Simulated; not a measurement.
Band offsets of CdO less CaO at a (001) junction, both in the rock salt type on the lattice of CaO strained by -1 %, plain interfaces, from a 6/6 superlattice relaxed at PBE. Every level ran on that geometry; hybrids on coarser meshes.

Methods: PBE (plane waves to 420 eV, PAW); HSE06 (plane waves to 420 eV, PAW); HSE06 with spin-orbit coupling (plane waves to 420 eV, PAW). Geometries and values that name no level are of the first. Values not marked SOC have no spin–orbit coupling; PBE gaps are too small against experiment. Its k-point mesh 9×9×1, Fermi–Dirac width 0.01 eV. HSE06 ran on meshes of its own (6×6×4, 5×5×1, 5×5×4); its edges and gaps are taken over the mesh and over extra points off it, mostly where PBE has its edges.

| level | valence offset (eV) | conduction offset (eV) | alignment |
|---|---|---|---|
| HSE06 | +0.39 | -4.13 | type I |
| HSE06+SOC | +0.38 | -4.12 | type I |

Q: Why is there no PBE row?

A: PBE makes the strained bulk CdO a semimetal: its conduction band minimum lies 0.51 eV below its valence band maximum. With no gap on the CdO side, a PBE line-up of two insulators would mislead.
